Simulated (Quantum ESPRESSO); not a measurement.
**Quick settings and what they miss: Ti2GeC (P6_3/mmc, 8 atoms in the cell)**

Self-consistent single point.

```xyz
8
Lattice="3.0786 0.0000 0.0000 -1.5393 2.6662 0.0000 0.0000 0.0000 12.8794" Properties=species:S:1:pos:R:3 pbc="T T T"
Ti     1.5393     0.8887     7.5904
Ti     0.0000     1.7775     5.2891
Ti     0.0000     1.7775     1.1506
Ti     1.5393     0.8887    11.7288
Ge     1.5393     0.8887     3.2199
Ge     0.0000     1.7775     9.6596
C      0.0000     0.0000     6.4397
C      0.0000     0.0000     0.0000
```

Level of theory: PBEsol, GBRV 1.5 ultrasoft (PBESOL) pseudopotentials (plane waves; Quantum ESPRESSO).

Base settings: ecutwfc = 50 Ry; ecutrho = 400 Ry; occupations = smearing; smearing = gaussian; degauss = 0.0073499 Ry; K_POINTS = automatic 10 10 2 0 0 0; conv_thr = 1e-10 Ry.

Tight run (finer mesh or higher cutoff; not a proven limit): ecutwfc: 50 Ry → 70 Ry; ecutrho: 400 Ry → 560 Ry; conv_thr: 1e-10 Ry → 7.3e-11 Ry; K_POINTS: automatic 10 10 2 0 0 0 → automatic 14 14 3 0 0 0. It gave Fermi level (on the code's own zero) 14.11 eV; pressure -2.98 GPa; largest force (vector length) 0.114 eV/Å.

Quick runs, as changes from the base:
- A: the base itself
- B: ecutwfc: 50 Ry → 25 Ry; ecutrho: 400 Ry → 200 Ry; conv_thr: 1e-10 Ry → 7.3e-06 Ry; pseudopotentials: {Ti: ti_pbesol_v1.4.uspp.F.UPF, Ge: ge_pbesol_v1.4.uspp.F.UPF, C: c_pbesol_v1.2.uspp.F.UPF} → {Ti: ti_lda_v1.4.uspp.F.UPF, Ge: ge_lda_v1.4.uspp.F.UPF, C: c_lda_v1.2.uspp.F.UPF}; K_POINTS: automatic 10 10 2 0 0 0 → automatic 2 2 2 0 0 0 [LDA (PZ)]
- C: ecutwfc: 50 Ry → 35 Ry; ecutrho: 400 Ry → 280 Ry; smearing: gaussian → methfessel-paxton; degauss: 0.0073499 Ry → 0.0147 Ry; K_POINTS: automatic 10 10 2 0 0 0 → automatic 8 8 8 0 0 0
- D: ecutwfc: 50 Ry → 40 Ry; ecutrho: 400 Ry → 320 Ry; smearing: gaussian → fermi-dirac; degauss: 0.0073499 Ry → 0.036749 Ry; K_POINTS: automatic 10 10 2 0 0 0 → automatic 2 2 2 1 1 1
- E: ecutwfc: 50 Ry → 25 Ry; ecutrho: 400 Ry → 200 Ry; conv_thr: 1e-10 Ry → 7.3e-06 Ry; K_POINTS: automatic 10 10 2 0 0 0 → automatic 8 8 8 0 0 0
- F: ecutwfc: 50 Ry → 35 Ry; ecutrho: 400 Ry → 280 Ry; conv_thr: 1e-10 Ry → 7.3e-05 Ry; K_POINTS: automatic 10 10 2 0 0 0 → automatic 4 4 4 0 0 0

Energies are extrapolated to zero smearing width, which holds to low order in the width alone (under cold and Methfessel-Paxton smearing the free energy itself is taken).

Dashes: energy of B, another energy zero; pressure of B, E, F, not trusted under this conv_thr with d or f elements; time of B, under 30 s.

† marks runs with another functional, U, potentials or spin treatment: their distance from the tight run is not a convergence error alone.

The count of work is k-points × plane waves × bands × iterations; it is no time. Core times come from one kind of shared machine and are given to one figure; runs under 30 s give none.

The starting cell comes from a database of computed structures (which also holds hypothetical and non-ambient phases and stackings), without a prior relaxation at this level. Its lattice was rescaled by a random factor within 2.5 % of one. Spin polarisation is off.

| run | energy less tight (meV/atom) | pressure less tight (GPa) | largest miss in a force vector (eV/Å) | count of work / tight | core time / tight (rough) |
|---|---|---|---|---|---|
| A | 0.8 | 0.06 | 0.099 | 0.38 | 0.4 |
| B† | – | – | 0.880 | 0.015 | – |
| C | 14.9 | -0.51 | 0.043 | 0.37 | 0.3 |
| D | 122.0 | 4.55 | 0.667 | 0.021 | 0.06 |
| E | 512.0 | – | 0.084 | 0.16 | 0.1 |
| F | -23.4 | – | 0.358 | 0.058 | 0.08 |

Among the runs at the tight run's level, the energy misses run from 0.8 to 512.0 meV/atom.
